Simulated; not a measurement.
System: Nb vacancy in NbAs (I4_1md) (neutral cell). The step: one Nb atom jumps into the vacancy from a nearby Nb site; the atom moves 3.45 Å along (0.00, -0.51, -0.25) of the unit cell; the moving atom starts with neighbours As at 2.61, 3 As at 2.63, 2 As at 2.67; 2 Nb at 3.39 Å and ends with 2 As at 2.62, 2 As at 2.63, 2 As at 2.66; 2 Nb at 3.35 Å. DFT values are from the program (plane-wave PAW, 420 eV unless said) in a cell of 48 host sites, spin-restricted, static, with no finite-size correction. Forms of the defect that were not tried may lie lower. For the PBE band: the saddle point's order was not checked, and it lies on a symmetry element of the cell, where a band can be held.

```
Level                                                                           Forward barrier (eV)  Cost of the band or of the saddle's single point
------------------------------------------------------------------------------  --------------------  ------------------------------------------------
CHGNet universal potential (has no charge state), its own band                                  1.36                                                 -
PBE, a 2×2×2 k-point mesh shifted by half a step, band relaxed                                  2.93                              roughly 4 core-hours
PBE, a 3×4×3 k-point mesh shifted by half a step, same geometries                               2.88                           roughly 16 core-minutes
r2SCAN at 500 eV, a 2×2×2 k-point mesh shifted by half a step, same geometries                  2.94             about 8 core-minutes (a rough figure)
```

The program is a first-principles code.
